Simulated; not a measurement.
The parent structure is CdGeAs₂ in the chalcopyrite structure (space group I-42d, No. 122; a = 5.942 Å, c = 11.312 Å). Axes: x, y, z lie along a, b, c of the conventional cell.

Method: PBEsol, no spin-orbit coupling.

The change: uniaxial strain ε_zz = +1.50 %, all other strain components held at zero, atoms relaxed at fixed cell.

Task: Predict the stress tensor and what it implies for the stiffness.

Result: Stress of the strained cell less that of the base (GPa, compression positive):
```
  -0.69    0.00    0.00
   0.00   -0.69    0.00
   0.00    0.00   -1.18
```

Then −Δσ_ii/ε with ε = 0.0150 gives secant stiffness values (nonlinear terms included at this strain): C33 ≈ 79 GPa, C13 ≈ 46 GPa and C23 ≈ 46 GPa.

No phonon test of stability was made.
